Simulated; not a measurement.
# TiB2: response to strain

Take TiB$_{2}$ (space group P6/mmm, No. 191; a = 3.032 Å, c = 3.224 Å; relaxed with 0.1 eV smearing) as the base. Axes: x lies along a and z along c of the hexagonal cell.

Strains are applied to the cell and any free atomic positions relax.

Level of theory: PBE/PAW, no spin-orbit coupling.

Notes on the quantities. energy relative to the base: free energy F; pressure: mean of the normal stresses, compression positive.

```json
[
 {"variant": "base", "energy relative to the base": "0 meV/atom", "volume per atom": "8.56 Å³", "pressure": "0.0 GPa"},
 {"variant": "uniaxial strain ε_xx = −2.50 %", "energy relative to the base": "+11 meV/atom", "volume per atom": "8.34 Å³", "pressure": "7.4 GPa"},
 {"variant": "uniaxial strain ε_xx = −2.00 %", "energy relative to the base": "+7.2 meV/atom", "volume per atom": "8.39 Å³", "pressure": "5.8 GPa"},
 {"variant": "uniaxial strain ε_xx = −1.50 %", "energy relative to the base": "+4.0 meV/atom", "volume per atom": "8.43 Å³", "pressure": "4.3 GPa"},
 {"variant": "uniaxial strain ε_xx = −1.00 %", "energy relative to the base": "+1.8 meV/atom", "volume per atom": "8.47 Å³", "pressure": "2.8 GPa"},
 {"variant": "uniaxial strain ε_xx = −0.50 %", "energy relative to the base": "+0.4 meV/atom", "volume per atom": "8.51 Å³", "pressure": "1.4 GPa"},
 {"variant": "uniaxial strain ε_xx = +0.50 %", "energy relative to the base": "+0.4 meV/atom", "volume per atom": "8.60 Å³", "pressure": "-1.3 GPa"},
 {"variant": "uniaxial strain ε_xx = +1.00 %", "energy relative to the base": "+1.7 meV/atom", "volume per atom": "8.64 Å³", "pressure": "-2.6 GPa"},
 {"variant": "uniaxial strain ε_xx = +2.50 %", "energy relative to the base": "___", "volume per atom": "8.77 Å³", "pressure": "___"},
 {"variant": "uniaxial strain ε_xx = +3.00 %", "energy relative to the base": "+15 meV/atom", "volume per atom": "8.81 Å³", "pressure": "-7.5 GPa"}
]
```

### Question
Fill in the withheld entries from the trend.

### Answer

- uniaxial strain ε_xx = +2.50 %, energy relative to the base: +10 meV/atom
- uniaxial strain ε_xx = +2.50 %, pressure: -6.3 GPa

Stability against distortions was not tested. The final runs are not spin-polarised.
